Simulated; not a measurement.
Planar faults of Li

In-plane lattice held at the perfect crystal's; energies per fault against the perfect crystal. All are within 1 mJ/m² of zero, too small for these runs to settle their signs or order. Materials are held in the type named, stable or not.

Calculation: PBE (plane waves to 420 eV, PAW). No spin–orbit coupling.

```json
[
 {"fault": "extrinsic fault in 3C", "layers in the cell": "10", "energy (mJ/m²)": "within ±1"},
 {"fault": "E fault in 2H", "layers in the cell": "11", "energy (mJ/m²)": "within ±1"},
 {"fault": "I1 fault in 2H", "layers in the cell": "12", "energy (mJ/m²)": "within ±1"},
 {"fault": "I2 fault in 2H", "layers in the cell": "14", "energy (mJ/m²)": "within ±1"},
 {"fault": "intrinsic fault in 3C", "layers in the cell": "8", "energy (mJ/m²)": "within ±1"},
 {"fault": "twin boundary in 3C", "layers in the cell": "12", "energy (mJ/m²)": "within ±1"}
]
```
